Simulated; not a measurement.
Slabs of growing thickness of the unreconstructed (110) surface of IrAl (top plane Al + Ir, bottom plane Al + Ir), cut through 8 contacts a cell (4 nearest-neighbour Al–Ir bonds and 4 longer ones between like atoms): one cell (area 12.859 Å²), one k-mesh (12x9x1), Fermi-Dirac smearing 0.1 eV, no spin, all atoms relaxed, both faces alike. ε = E − N × (-6237.22 eV), an offset taken to keep the numbers short.

Method: PBE (plane waves to 420 eV, PAW).

```csv
atoms N,ε (eV),work function (eV)
8,2.127,5.04
10,1.801,5.01
14,1.230,5.01
16,0.984,5.01
20,0.521,5.00
24,?,5.01
```

Problem. Fit ε = 2Aγ + N δ to the rows given, find the surface energy γ and predict ε for the thickest slab.

Solution. Least squares gives δ = -0.1338 eV an atom and an intercept of 3.153 eV, so γ = 3.153/(2 × 12.859) eV/Å² × 16.02 = 1.96 J/m². For N = 24: 3.153 + 24 × (-0.1338) = -0.058 eV; the run gave 0.076 eV, 0.134 eV from the prediction. Against a separate bulk run in a cell laid along the same planes the thickest slab gives γ = 1.72 J/m², the value to trust. The rows aren't on a straight line: ε falls faster per atom between the thin slabs than between the thick ones, so the fit's slope is too steep and its γ too high.

Left out: N = 4, N = 6 (under 5 Å); 3 runs of this family that did not converge or found no flat vacuum level.
